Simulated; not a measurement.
Start of a relaxation of fcc Rh (1 1 1) on zinc-blende InSb (1 1 1) (film strained to the substrate, started from cuts of the bulks and a machine-learned relaxation; slabs In4Sb4 and Rh15, which can lie off the formulas), prepared with a machine-learned potential:

```yaml
crystal:
  lattice:
    - [4.69342, 0.00000, -0.00853]
    - [2.34671, 4.06463, -0.04731]
    - [0.93105, -0.62057, 24.81074]
  atoms:
    - { symbol: In, position: [0.37228, 0.22919, 0.07359] }
    - { symbol: In, position: [0.41801, 0.78394, 0.18778] }
    - { symbol: In, position: [0.72963, 0.09758, 0.34257] }
    - { symbol: In, position: [0.20258, 0.44989, 0.49609] }
    - { symbol: Sb, position: [0.71465, 0.55527, 0.04602] }
    - { symbol: Sb, position: [0.74304, 0.12537, 0.22519] }
    - { symbol: Sb, position: [0.04960, 0.43970, 0.38001] }
    - { symbol: Sb, position: [0.52583, 0.78901, 0.52133] }
    - { symbol: Rh, position: [0.47988, 0.14960, 0.60423] }
    - { symbol: Rh, position: [0.82582, 0.45951, 0.60390] }
    - { symbol: Rh, position: [0.13801, 0.80234, 0.60040] }
    - { symbol: Rh, position: [0.11538, 0.49137, 0.69497] }
    - { symbol: Rh, position: [0.44833, 0.82113, 0.69220] }
    - { symbol: Rh, position: [0.78482, 0.15244, 0.69491] }
    - { symbol: Rh, position: [0.75188, 0.83922, 0.78378] }
    - { symbol: Rh, position: [0.08648, 0.17549, 0.78366] }
    - { symbol: Rh, position: [0.42212, 0.50855, 0.78386] }
    - { symbol: Rh, position: [0.39645, 0.19182, 0.87256] }
    - { symbol: Rh, position: [0.72416, 0.53114, 0.87571] }
    - { symbol: Rh, position: [0.06159, 0.86527, 0.87246] }
    - { symbol: Rh, position: [0.05743, 0.54747, 0.96211] }
    - { symbol: Rh, position: [0.36365, 0.89561, 0.96745] }
    - { symbol: Rh, position: [0.70848, 0.20449, 0.96505] }
```

All values below come from PBE (plane waves to 420 eV, PAW). Scalar-relativistic, without spin–orbit coupling; the runs are not spin-polarised. Its k-point mesh 8×8×1, Fermi–Dirac width 0.05 eV.

Held fixed: cell quantities a, b, gamma; free forces relaxed under 0.04 eV/Å.

Q: What does it relax into, and how much energy is released?

A: The energy falls by 0.733 eV, and the end has space group P1.

```yaml
crystal:
  lattice:
    - [4.69339, 0.00011, -0.01887]
    - [2.34719, 4.06291, 0.11800]
    - [0.87802, 0.43018, 25.72673]
  atoms:
    - { symbol: In, position: [0.42686, 0.04137, 0.07315] }
    - { symbol: In, position: [0.43007, 0.99246, 0.18674] }
    - { symbol: In, position: [0.75527, 0.28392, 0.33652] }
    - { symbol: In, position: [0.09270, 0.56266, 0.48880] }
    - { symbol: Sb, position: [0.76024, 0.38575, 0.03816] }
    - { symbol: Sb, position: [0.76247, 0.31466, 0.22394] }
    - { symbol: Sb, position: [0.08819, 0.60573, 0.37432] }
    - { symbol: Sb, position: [0.42624, 0.88380, 0.53025] }
    - { symbol: Rh, position: [0.42766, 0.19291, 0.61376] }
    - { symbol: Rh, position: [0.76459, 0.51627, 0.61389] }
    - { symbol: Rh, position: [0.08795, 0.85503, 0.61407] }
    - { symbol: Rh, position: [0.09279, 0.49467, 0.69984] }
    - { symbol: Rh, position: [0.42630, 0.82851, 0.69947] }
    - { symbol: Rh, position: [0.75941, 0.16158, 0.69979] }
    - { symbol: Rh, position: [0.75821, 0.80177, 0.78516] }
    - { symbol: Rh, position: [0.09177, 0.13532, 0.78514] }
    - { symbol: Rh, position: [0.42557, 0.46992, 0.78509] }
    - { symbol: Rh, position: [0.42418, 0.11071, 0.87012] }
    - { symbol: Rh, position: [0.75732, 0.44355, 0.87099] }
    - { symbol: Rh, position: [0.09076, 0.77674, 0.87078] }
    - { symbol: Rh, position: [0.09905, 0.41665, 0.95639] }
    - { symbol: Rh, position: [0.41579, 0.75747, 0.95701] }
    - { symbol: Rh, position: [0.75672, 0.07393, 0.95645] }
```
